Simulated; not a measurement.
Pressure series in ZnGeAs2

Consider ZnGeAs$_{2}$ in the chalcopyrite structure (space group I-42d, No. 122; a = 5.655 Å, c = 11.187 Å).

Cell and atoms are relaxed at each pressure.

The values are results of an electronic-structure code, PBEsol, PAW, cutoff 420 eV, scalar-relativistic without spin-orbit coupling, not measurements.

```csv
case,band gap,gap character,c/a ratio,volume per atom
base,0.16 eV,direct at Γ,1.978,22.36 Å³
pressure 0.9 GPa,0.23 eV,direct at Γ,1.978,22.08 Å³
pressure 2.1 GPa,0.33 eV,direct at Γ,1.978,21.73 Å³
pressure 4.5 GPa,0.51 eV,direct at Γ,1.978,21.11 Å³
pressure 15 GPa,0.67 eV,"indirect, Γ → M–S (33 % along)",1.975,(withheld)
pressure 22.5 GPa,0.57 eV,"indirect, Γ → M–S (33 % along)",1.973,(withheld)
pressure 30 GPa,(withheld),direct at Γ,1.970,17.45 Å³
```

Task: Complete the table.

Result: 
- pressure 15 GPa, volume per atom: 19.17 Å³
- pressure 22.5 GPa, volume per atom: 18.21 Å³
- pressure 30 GPa, band gap: 0.47 eV

Load acts through the strain it causes; cell and atoms are relaxed under it. Whether these cells are dynamically stable was not tested. Competing high-pressure phases were not computed. A zero or small gap of ZnGeAs2 can be the functional's error rather than a property of the material.
